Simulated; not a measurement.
The starting structures come from a database of crystals and need not be the phases stable at ambient conditions.

 Where the default PAW files enter, the runs use the earlier of the program's two default sets.

Crystal: LiAsF₆ (R-3, not sure to be the ambient phase, 8 atoms a cell, 11.2 Å³ an atom); both levels run on this one cell.

Complex bands along the normal of (001) by the program (plane waves, PAW, no spin-orbit coupling). r2SCAN gives a gap of 6.64 eV and a slowest mid-gap decay of 0.569 1/Å.

What does PBE give on the same cell, and what does that do to the current through 2 nm?

Gap 5.78 eV, κ = 0.538 1/Å. The mid-gap transmission through 2 nm changes by exp(2 × 20 × (0.569 − 0.538)) = a factor of 3.5 against r2SCAN.

The program is a first-principles code.
